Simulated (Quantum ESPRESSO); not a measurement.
Quantum ESPRESSO is run on TiN (Fm-3m, 2 atoms in the cell), and the run fails. The aim is a self-consistent single point with DFT, PBE, plane waves, GBRV 1.5 ultrasoft (PBE) pseudopotentials.

Cell that was meant: a = 2.9729 Å, b = 2.9729 Å, c = 2.9729 Å, α = 60.00°, β = 60.00°, γ = 60.00°.

Part of the input:

```fortran
 occupations = 'smearing'
 smearing = 'mp'
 degauss = 0.0147
 celldm(1) = 5.618016
/
&electrons
 conv_thr = 1.0d-10
```

The program printed (abridged):

```
 %%%%%%%%%%%%%%%%%%%%%%%%%%%%%%%%%%%%%%%%%%%%%%%%%%%%%%%%%%%%%%%%%%%%%%%%%%%%%%
     Error in routine cell_base_init (2):
     lattice parameter specified twice
 %%%%%%%%%%%%%%%%%%%%%%%%%%%%%%%%%%%%%%%%%%%%%%%%%%%%%%%%%%%%%%%%%%%%%%%%%%%%%%

     stopping ...
```

Problem. Read the log: what does the program object to, and what is the fix?

Solution. The fault is the cell or its scale given twice. Two definitions of the lattice conflict. To fix it, keep one definition. The program stopped before any SCF iteration.

The sound input it was made from differs as follows (other fixes are possible):
```diff
- celldm(1) = 5.618016
```

With that input, the run converged in 10 iterations: free energy E − TS -1899.9704 eV; Fermi level (on the code's own zero) 17.68 eV; pressure 8.92 GPa (DFT, PBE, plane waves, GBRV 1.5 ultrasoft (PBE) pseudopotentials).

On the sound input: the starting cell comes from a database of computed structures (which also holds hypothetical and non-ambient phases and stackings), without a prior relaxation at this level. Its lattice was rescaled by a random factor within 2.5 % of one. Spin polarisation is off; with an odd number of electrons in the cell that forces a metal, and a magnetic state may lie lower. With a pressure of about 9 GPa the cell is away from its equilibrium volume at this level.
